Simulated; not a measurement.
## C3N4 (P-6m2): band-edge transport data

```xyz
14
Lattice="7.0901 0.0000 0.0000 -3.5450 6.1402 0.0000 0.0000 0.0000 3.5815" Properties=species:S:1:pos:R:3 pbc="T T T"
C      4.8116     1.3155     0.0000
C      2.2784     1.3155     0.0000
C      3.5450     3.5093     0.0000
C      2.3405     5.4448     0.0000
C      0.0000     1.3909     0.0000
C     -2.3405     5.4448     0.0000
N      3.5450     2.0467     0.0000
N      1.2071     6.1293     0.0000
N      1.1596     2.0302     0.0000
N     -2.3666     4.1209     0.0000
N     -1.1596     2.0302     0.0000
N      2.3666     4.1209     0.0000
N     -1.2071     6.1293     0.0000
N      0.0000     0.0000     0.0000
```

Level of theory: PBEsol+D3BJ, rigid bands (plane waves, PAW, scalar-relativistic). How the cell was made: cell and atoms relaxed with PBEsol+d3bj. The cell holds flat heptazine sheets of graphitic carbon nitride, stacked directly above each other. Its symmetry keeps them flat, whereas such sheets tend to buckle, which changes the gap and masses.

| Property | Value |
|---|---|
| band gap | 0.70 eV |
| electron conductivity mass (300 K, dilute) | 1.17 (x), 1.17 (y), 1.90 (z) mₑ |
| hole conductivity mass (300 K, dilute) | 3.5 (x), 3.5 (y), 32 (z) mₑ |
| effective density of states N_c (300 K) | 1.2e20 cm⁻³ |
| effective density of states N_v (300 K) | 4.5e20 cm⁻³ |
| density-of-states mass, electrons | 2.8 mₑ |
| density-of-states mass, holes | 6.9 mₑ |
| Seebeck coefficient, n-type 1e19 cm⁻³, 300 K | -440 μV/K |
| best n-type power factor at 300 K for τ = 10 fs (best axis; densities from 1e16 to 1e21 cm⁻³ tried, whether or not they can be reached) | 17.3 μW/(cm·K²) at 3e20 cm⁻³ |
| Seebeck coefficient, p-type 1e19 cm⁻³, 300 K | 558 μV/K |

Rigid bands; masses and Seebeck coefficients take one relaxation time τ for all states and one kind of carrier; polarons and phonon drag are left out. Spin-orbit coupling is left out. Geometry: cell and atoms relaxed with PBEsol+D3(BJ).

Computed structure with no diffraction record at hand here (it may be known, metastable or hypothetical): C3N4 (P-6m2). PBEsol with a dispersion correction tends to overbind, so the cell can be several per cent short, in bad cases over ten, which usually narrows a gap: C3N4 (P-6m2).
